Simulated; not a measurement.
## Computed energies of defects, surfaces and adsorbates: Li (bcc)

All numbers come from an electronic-structure code, plane waves with PAW, the program's default PAW set, cutoff 420 eV, 500 eV for r2SCAN. The structures are at rest with PBE, within the held lattices; other levels are single points on them. Neutral cells; Fermi-Dirac smearing of at most 0.10 eV in the solids, energies taken to zero width. The lattices are those relaxed with PBE, so at other levels the solids can be strained, which adds to the spread. Larger cells are relaxed from a start prepared with the learned potential CHGNet, on a coarser mesh till forces fall under 0.03 eV/Å, which some starts already meet. A dispersion term (D3(BJ), or D4 for r2SCAN) was computed beside these levels and is taken off wherever the name lacks it. The PAW files were made for PBE and serve at the other functionals too. Space groups of crystals are read within 0.01 Å. Nuclei at rest; no vibrational terms. Cells are local rest points, mostly with their start's symmetry. No correction for cell size. For some rows: mesh and cell size may move defect energies by 0.1 eV or more. For some rows a cell is symmetric and got no random move, so less symmetric positions weren't tried.

V_X is an empty X site, X_Y an X atom on a Y site, X_i an atom off the sites; brackets name the cell and the reservoirs that each value is measured against.

### Surface energies (J/m²)

Each row is the mean of a relaxed slab's two faces; brackets name the reservoirs of atoms in excess.

```tsv
system	PBE	r2SCAN	PBEsol	RPBE	LDA
Li(100), 15 atoms on 12 Å²	0.47	0.47	0.49	0.43	0.52
Li(100), 28 atoms on 47 Å²	0.47	0.47	0.49	0.43	0.52
Li(110), 16 atoms on 8 Å²	0.49	0.51	0.52	0.46	0.52
Li(110), 13 atoms on 8 Å²	0.49	0.51	0.52	0.46	0.52
Li(110), 9 atoms on 8 Å²	0.49	0.51	0.52	0.46	0.52
Li(110), 24 atoms on 33 Å²	0.49	0.51	0.52	0.46	0.53
Li(111), 24 atoms on 20 Å²	0.53	0.54	0.56	0.50	0.58
```

r2SCAN differs from PBE by 0.01 on average (median 0.02, seven rows), most for Li(110), 16 atoms on 8 Å² (0.02), and keeps the order of all rows that lie clearly apart. PBEsol differs from PBE by 0.03 on average (median 0.03, seven rows), most for Li(110), 16 atoms on 8 Å² (0.03), and keeps the order of all rows that lie clearly apart. RPBE differs from PBE by -0.03 on average (median -0.03, seven rows), most for Li(100), 15 atoms on 12 Å² (-0.04), and keeps the order of all rows that lie clearly apart. LDA differs from PBE by 0.04 on average (median 0.04, seven rows), most for Li(100), 15 atoms on 12 Å² (0.05), and keeps the order of all rows that lie clearly apart.

### Uncharged defects in Li (bcc) (eV)

Each row is a formation energy against the perfect crystal and the reservoirs in brackets; V_X is an empty X site, X_Y an X atom on a Y site, X_i an atom off the sites.

```csv
system,PBE,r2SCAN,PBEsol,RPBE,LDA
V_Li (54 sites; V_Li amid 8 Li),0.53,0.53,0.54,0.48,0.60
```

r2SCAN differs from PBE by 0.00. PBEsol differs from PBE by 0.01. RPBE differs from PBE by -0.05. LDA differs from PBE by 0.07.
